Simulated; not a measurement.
ZrS2, response to strain

Consider ZrS₂ in the CdI2 type structure (space group P-3m1, No. 164; a = 3.5781 Å, c = 5.5401 Å; layered, stacked along the Cartesian z axis). Axes: x lies along a and z along c of the hexagonal cell.

Strains are applied to the cell and any free atomic positions relax.

Calculations: PBEsol-D3(BJ) (PAW, scalar-relativistic without spin-orbit coupling).

Notes on the quantities. energy relative to the base: free energy F.

| uniaxial strain ε_zz (%) | energy relative to the base (meV/atom) |
|---|---|
| 0 | 0.0 |
| 0.5 | ? |
| 1 | 0.4 |
| 1.5 | 0.9 |
| 2 | 1.6 |
| 2.5 | 2.5 |
| 3 | 3.5 |

**Question.** Fit ΔE = Aε² + Bε³ (ε in %) to the rows shown and predict the withheld row.

**Answer.** Least squares on the printed values gives A = 0.422 and B = -0.011 meV/atom (largest residual 0.0 meV/atom); this predicts 0.1 meV/atom, and the run gives 0.1 meV/atom, in agreement.

Whether these cells are dynamically stable was not tested.
